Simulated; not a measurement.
Unnamed-code run on InSe (R3m, 4 atoms in the cell): self-consistent single point.

Method of the run: PBEsol, PAW files made with PBE (plane waves; the unnamed code).

The change in words: lattice scaled by 0.98; basis.ecutrho_ratio: default → 3. Reference geometry:
```
CELL_PARAMETERS angstrom
      2.01323     1.16234     8.56548
     -2.01323     1.16234     8.56548
      0.00000    -2.32468     8.56548
ATOMIC_POSITIONS crystal
  In 0.11230 0.11230 0.11230
  In 0.00183 0.00183 0.00183
  Se 0.61971 0.61971 0.61971
  Se 0.82581 0.82581 0.82581
```

Reference input (self-consistent single point, DFT, PBEsol, plane waves, PAW files made with PBE): basis.ecutwfc = 30.9 Ry; kpoints.mp_grid.grid = 5 5 5; hamiltonian.xc = pbesol; hamiltonian.pseudopotentials = {kind: paw} (the program's default PAW files); scf.occupations.method = fixed. This run's input differs from it in these lines:

Unnamed-code input:
```diff
@@ -3,12 +3,13 @@
   lattice:
-    - [2.01322800, 1.16233800, 8.56548000]
-    - [-2.01322800, 1.16233800, 8.56548000]
-    - [0.00000000, -2.32467600, 8.56548000]
+    - [1.97296300, 1.13909100, 8.39417000]
+    - [-1.97296300, 1.13909100, 8.39417000]
+    - [0.00000000, -2.27818200, 8.39417000]
   atoms:
-    - { symbol: In, position_ang: [-0.00000000, -0.00000000, 2.88560743] }
-    - { symbol: In, position_ang: [-0.00000000, -0.00000000, 0.04702449] }
-    - { symbol: Se, position_ang: [0.00000000, -0.00000000, 15.92441792] }
-    - { symbol: Se, position_ang: [0.00000000, 0.00000000, 21.22030003] }
+    - { symbol: In, position_ang: [0.00000000, -0.00000000, 2.82789514] }
+    - { symbol: In, position_ang: [0.00000000, -0.00000000, 0.04608399] }
+    - { symbol: Se, position_ang: [-0.00000000, -0.00000000, 15.60592882] }
+    - { symbol: Se, position_ang: [0.00000000, -0.00000000, 20.79589304] }
 basis:
   ecutwfc: 30.9 Ry
+  ecutrho_ratio: 3
 kpoints:
```

Output (repeated stretches shortened):

```
SCF iter   1: F=—  HF=-21903.750060 eV  |F-HF|=—  |Δ(HF+E_count)|=         —  Δρ=4.88e-2  dr2=1.37e1  ethr=3.10e-3  ⟨swp⟩=5.0  Hψ=2397  notcnv=0  defer=71
all-band conjugate gradients solve this SCF's bands
preconditioner: auto → Resta (q_TF=auto, 2.441 Å⁻¹)
SCF iter   2: F=—  HF=-21901.333670 eV  |F-HF|=—  |Δ(HF+E_count)|=    2.42e0  Δρ=1.88e-2  dr2=3.43e-1  ethr=3.10e-3  ⟨swp⟩=3.3  Hψ=1322  notcnv=0  defer=76
   [... lines left out ...]
SCF iter   7: F=—  HF=-21901.178225 eV  |F-HF|=—  |Δ(HF+E_count)|=   3.66e-5  Δρ=7.11e-5  dr2=1.08e-5  ethr=1.46e-7  ⟨swp⟩=2.0  Hψ=1099  notcnv=0  defer=25
SCF iter   8: F=—  HF=-21901.178233 eV  |F-HF|=—  |Δ(HF+E_count)|=   7.83e-6  Δρ=2.23e-5  dr2=1.11e-6  ethr=1.87e-8  ⟨swp⟩=2.0  Hψ=1193  notcnv=0  defer=35
SCF iter   9: F=—  HF=-21901.178233 eV  |F-HF|=—  |Δ(HF+E_count)|=   4.11e-7  Δρ=1.05e-5  dr2=2.59e-7  ethr=1.91e-9  ⟨swp⟩=2.0  Hψ=1195  notcnv=0  defer=44
SCF iter  10: F=-21901.178233 eV  HF=-21901.178233 eV  |F-HF|=4.03e-9  |Δ(HF+E_count)|=   7.84e-8  Δρ=2.87e-6  dr2=1.23e-8  ethr=1.72e-10  ⟨swp⟩=11.7  Hψ=3621  notcnv=0
SCF 1 converged in 10 iterations: F = -21901.178233 eV  dr2 = 1.23e-8
Free energy (F): -21901.178233 eV
Internal energy: -21901.178233 eV  (E = F + TS)
E sigma→0 (E₀):  -21901.178233 eV
Fermi energy:    7.208541 eV
--- Forces (eV/Å), atoms counted from 1 ---
  atom   1  In     0.00000000     0.00000000    -0.92675032
  atom   2  In     0.00000000    -0.00000000     0.60432747
  atom   3  Se     0.00000000     0.00000000    -0.60764923
  atom   4  Se     0.00000000    -0.00000000     0.93009812
--- Stress (GPa, compression-positive) ---
        4.188117       0.000000       0.000000
        0.000000       4.188117      -0.000000
       -0.000000      -0.000000       2.568070
  P = ⅓ Tr σ = 3.6481 GPa (36.481 kbar)
  The stress holds the Pulay correction, which leaves out the density cutoff's part. Without it, at fixed plane waves, as pw.x and ABINIT print it …
settings of this run that can trade accuracy for cost: basis.ecutrho_ratio < 4. Do not mix this run's numbers with those of runs without the same settings …
```

The run converged in 10 iterations. Against the reference run the free energy rises by 19.9 meV/atom, the pressure goes from 0.20 to 3.65 GPa, the largest force goes from 0.641 to 0.930 eV/Å and the gap on the mesh goes from 0.827 to 0.955 eV. The full log also holds: “WARN basis.ecutrho_ratio = 3 (ecutrho = 1261.2477525015438 eV) is below the records' recommended cutoff”.

The starting cell comes from a database of computed structures (which also holds hypothetical and non-ambient phases and stackings), without a prior relaxation at this level. Its lattice was rescaled by up to half a per cent. One atom was moved a little off its site on purpose. For this run, on top of that: lattice scaled by 0.98. The unnamed code's pressure includes its estimate of the finite-basis (Pulay) stress. The cutoff lies below the one recommended for these files.
